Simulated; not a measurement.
A periodic cell of C (diamond structure) whose third vector is tilted, so that it holds one planar fault; atoms relaxed along the normal.

```yaml
crystal:
  lattice:
    - [3.57155, 0.00000, 0.00000]
    - [0.00000, 2.52547, 0.00000]
    - [0.00000, 0.21046, 15.15279]
  atoms:
    - { symbol: C, position: [0.00000, 0.92015, 0.95823] }
    - { symbol: C, position: [0.25000, 0.99652, 0.04177] }
    - { symbol: C, position: [0.50000, 0.49652, 0.04177] }
    - { symbol: C, position: [0.75000, 0.42015, 0.95823] }
    - { symbol: C, position: [0.00000, 0.98958, 0.12505] }
    - { symbol: C, position: [0.25000, 0.98264, 0.20835] }
    - { symbol: C, position: [0.50000, 0.48264, 0.20835] }
    - { symbol: C, position: [0.75000, 0.48958, 0.12505] }
    - { symbol: C, position: [0.00000, 0.97569, 0.29168] }
    - { symbol: C, position: [0.25000, 0.96875, 0.37500] }
    - { symbol: C, position: [0.50000, 0.46875, 0.37500] }
    - { symbol: C, position: [0.75000, 0.47569, 0.29168] }
    - { symbol: C, position: [0.00000, 0.96181, 0.45833] }
    - { symbol: C, position: [0.25000, 0.95486, 0.54167] }
    - { symbol: C, position: [0.50000, 0.45486, 0.54167] }
    - { symbol: C, position: [0.75000, 0.46181, 0.45833] }
    - { symbol: C, position: [0.00000, 0.94792, 0.62500] }
    - { symbol: C, position: [0.25000, 0.94097, 0.70832] }
    - { symbol: C, position: [0.50000, 0.44097, 0.70832] }
    - { symbol: C, position: [0.75000, 0.44792, 0.62500] }
    - { symbol: C, position: [0.00000, 0.93403, 0.79165] }
    - { symbol: C, position: [0.25000, 0.92709, 0.87495] }
    - { symbol: C, position: [0.50000, 0.42709, 0.87495] }
    - { symbol: C, position: [0.75000, 0.43403, 0.79165] }
```

k-points: Γ-centred 7×10×2 mesh; occupations: Fermi-Dirac, 0.050 eV; spin polarisation not allowed. Scalar-relativistic, no spin-orbit coupling.

Question: By how much is the crystal slipped, and what fault energy does PBE give against the unslipped cell?

Answer: On the {110} plane the upper crystal moved by 1/12 of 1/2<110>, a shift of (0.00, 0.21) Å; the fault energy is 661 mJ/m² at the held height of the stack.
